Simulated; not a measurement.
## A computed series for Ti3Al: response to strain

The parent structure is Ti3Al (space group P6_3/mmc, No. 194; a = 5.7553 Å, c = 4.6546 Å). Axes: x lies along a and z along c of the hexagonal cell.

Strains are applied to the cell and any free atomic positions relax; under biaxial strain the out-of-plane vector relaxes too; under stress the whole cell relaxes.

Level of theory: PBE, PAW, cutoff 420 eV, no spin-orbit coupling, earlier PAW set.

Candidates:
(a) uniaxial strain ε_zz = −1.46 %
(b) biaxial strain −1.35 %, plane normal [001], relaxed out of plane
(c) uniaxial stress, 1 GPa tension along x
(d) isotropic strain −0.82 %

Notes on the quantities. energy relative to the base: free energy F.

Question: Order them by energy relative to the base, lowest first.

Answer: (c) uniaxial stress, 1 GPa tension along x (+0.4 meV/atom), (a) uniaxial strain ε_zz = −1.46 % (+2.6 meV/atom), (d) isotropic strain −0.82 % (+3.7 meV/atom), (b) biaxial strain −1.35 %, plane normal [001], relaxed out of plane (+4.7 meV/atom)

Beyond what the load breaks, stability against distortions was not tested. The final runs are not spin-polarised.
